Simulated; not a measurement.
Consider the following.

```xyz
2
Lattice="-0.1035 3.2427 3.2689 3.2427 -0.1035 3.2689 3.1392 3.1392 0.0000" Properties=species:S:1:pos:R:3 pbc="T T T"
Te     0.0000     0.0000     0.0000
Pb     3.1392     3.1392     3.2689
```

All values below come from r2SCAN with spin-orbit coupling, rigid bands (plane waves, PAW). Condition of this run: uniaxial stress along [110] of 2 GPa (compression positive) (the target of the relaxation). How the cell was made: cell and atoms relaxed with r2SCAN, then loaded as said.

Is this a good metal at this level?

No. No gap is resolved, and few carriers conduct, as in a semimetal or a zero-gap semiconductor. N(E_F) = 0.020 states/eV a cell at 300 K and the Drude plasma energy along the best axis is 0.53 eV, several times under that of a simple or noble metal.
